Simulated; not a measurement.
An H-capped wurtzite GaN nanowire along [0001], 12 atoms a period besides the caps, relaxed period 5.313 Å, atoms relaxed at each strain.

```
strain  energy (meV a period)  axial force (nN)
------  ---------------------  ----------------
-0.015                  +20.8             -0.83
+0.015                  +19.5             +0.75
```

Level of theory: PBE (plane waves to 420 eV, PAW). Mesh 1×1×6. No spin polarisation. It repeats along c; a and b span vacuum. An idealised model, cut from the bulk lattice. Symmetry and one short period hold its shape; lower forms weren't sought. Buckling under compression is shut out by symmetry and the short period. Energies are free energies at a Fermi–Dirac width of 0.02 eV, from the unstrained cell.

Largest distance between nuclei across the axis 6.9 Å.

Question: Work out the axial stiffness dF/dε in two ways, and what it means for a modulus.

Answer: From the forces: (+0.75 − (-0.83))/0.030 = 52.7 nN. From the energies: (E₊ + E₋)/(ε² c) = 0.0403 eV/(0.015² × 5.313 Å) = 33.71 eV/Å = 54.0 nN. The two agree to within 3 %. A modulus needs an area, which is a convention at this size: a disc as wide as the nuclei (6.9 Å) gives 141 GPa, one 2.5 Å wider 76 GPa.
